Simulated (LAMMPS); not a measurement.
Symmetric tilt boundaries about [001] in Ge (diamond structure) at 0 K, each the lowest of many starting structures.

All values are model results, not measurements: classical force field (static), pair style tersoff, file SiCGe.tersoff (SiCGe.tersoff-Si(D)-Ge), run in LAMMPS.

| rotation (°) | energy | Σ | excess volume | plane |
|---|---|---|---|---|
| 22.6 | 1.07 J/m² | 13 | ___ | (510) |
| 28.1 | ___ | 17 | 0.12 Å | (410) |
| 36.9 | 0.767 J/m² | 5 | 0.15 Å | (310) |
| 53.1 | 0.761 J/m² | 5 | 0.10 Å | ___ |
| 67.4 | ___ | 13 | 0.05 Å | (320) |
| 73.7 | 1.05 J/m² | 25 | 0.24 Å | ___ |

Task: Complete the blanks.

Result: 
- 22.6, excess volume: 0.17 Å
- 73.7, plane: (430)
- 28.1, energy: 0.977 J/m²
- 53.1, plane: (210)
- 67.4, energy: 0.856 J/m²

Caution: for some boundaries under three starts reached the lowest energy, so a lower structure may have been missed.
